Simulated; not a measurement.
Ca: response to strain

The parent structure is Ca in the fcc (Cu type) structure (space group Fm-3m, No. 225; a = 5.456 Å; relaxed with 0.1 eV smearing). Axes: x, y, z lie along the cube axes.

Strains are applied to the cell and any free atomic positions relax.

Method: PBEsol (PAW, no SOC).

Notes on the quantities. energy relative to the base: free energy F.

```csv
uniaxial strain ε_zz (%),energy relative to the base (meV/atom)
-3,2.7
-2.5,1.9
-2,1.2
-1.5,?
-1,0.3
-0.5,0.1
0,0.0
```

Task: Fit ΔE = Aε² + Bε³ (ε in %) to the rows shown and predict the withheld row.

Result: Least squares on the printed values gives A = 0.308 and B = 0.0025 meV/atom (largest residual 0.0 meV/atom); this predicts 0.7 meV/atom, and the run gives 0.7 meV/atom, in agreement.

Stability against distortions was not tested.
